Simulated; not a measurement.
CsCl-type IrAl (model structure): properties by level of theory

```json
[
 {"level (code)": "PBE-D3(BJ)", "lattice constant a (Å)": "2.986", "formation enthalpy (eV/atom)": "-0.965"},
 {"level (code)": "PBE-D4", "lattice constant a (Å)": "2.985", "formation enthalpy (eV/atom)": "-0.963"},
 {"level (code)": "rVV10", "lattice constant a (Å)": "[?]", "formation enthalpy (eV/atom)": "[?]"},
 {"level (code)": "r²SCAN-D4", "lattice constant a (Å)": "2.985", "formation enthalpy (eV/atom)": "[?]"},
 {"level (code)": "r²SCAN+rVV10", "lattice constant a (Å)": "2.987", "formation enthalpy (eV/atom)": "[?]"}
]
```

Question: Complete the blanks.

Answer: 
- rVV10, lattice constant a (Å): 3.034
- rVV10, formation enthalpy (eV/atom): -0.887
- r²SCAN-D4, formation enthalpy (eV/atom): -1.049
- r²SCAN+rVV10, formation enthalpy (eV/atom): -1.016

The program's density-functional and Hartree–Fock values are scalar-relativistic unless marked +SOC, with PAW data made under PBE.

Static lattice: no zero-point or thermal effects.

A model structure was made by putting elements into a prototype or built by hand; it is no filed structure, need not be a known phase, and can be a saddle point held by its symmetry.
